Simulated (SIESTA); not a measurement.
## A short convergence ladder for Sc3SnB (Pm-3m, 5 atoms in the cell)

```
Sc3SnB
1.0
    4.64001     0.00000     0.00000
    0.00000     4.64001     0.00000
    0.00000     0.00000     4.64001
Sc Sn B
3 1 1
Cartesian
  2.32000   0.00000   2.32000
  0.00000   2.32000   2.32000
  2.32000   2.32000   0.00000
  0.00000   0.00000   0.00000
  2.32000   2.32000   2.32000
```

Base method: LDA PW92, numerical atomic orbitals DZP, PseudoDojo LDA standard norm-conserving potentials (rewritten from UPF to PSML) in SIESTA.

Base settings: XC.functional = LDA; XC.authors = PW92; potentials = PseudoDojo LDA standard; PAO.BasisSize = DZP; PAO.EnergyShift = 0.01 Ry; MeshCutoff = 300 Ry; kgrid.MonkhorstPack = 4 4 4; OccupationFunction = FD; ElectronicTemperature = 100 meV; MaxSCFIterations = 150.

Core times come from one kind of shared machine, to one figure; runs under 30 s give none.

**The force threshold of a relaxation**

On Sc3SnB (P4mm, 5 atoms in the cell): one atom moved by 0.15 angstrom.

In this ladder: MD.TypeOfRun = FIRE; MD.Steps = 40.

The mesh stays at the base's, so the ladder's end is converged at best in this setting alone.

Only quantities that move along the ladder and can be compared are tabulated.

```csv
MD.MaxForceTol,free energy less the last step's (meV/atom),largest force left (eV/Å),relaxation steps,core time / last (rough)
0.2 eV/Ang,0.70,0.1974,5,0.1
0.1 eV/Ang,0.27,0.0984,8,0.3
0.05 eV/Ang,0.03,0.0433,18,0.5
0.03 eV/Ang,0.02,0.0262,20,0.6
0.02 eV/Ang,0.01,0.0194,22,0.5
0.01 eV/Ang,0.00,0.0096,33,1
```

Coarsest MD.MaxForceTol that holds the free energy within 0.1 meV/atom of the last step, with all finer ones: 0.05 eV/Ang; the step before is off by 0.27 meV/atom.

The largest force left falls along the ladder because each run stops once it is below the threshold; it is no sign of missing convergence.

On the base run: the starting cell comes from a database of computed structures (which also holds hypothetical and non-ambient phases and stackings), without a prior relaxation at this level. Its lattice was rescaled by up to half a per cent. Values carry the incompleteness of an atom-centred basis. In the base run, with a pressure of about -6 GPa the cell is away from its equilibrium volume at this level. Without a gap this mesh is coarse (it stands for a supercell whose shortest vector is 19 Å).

Left out of this page: 3 runs of the series failed or unconverged.
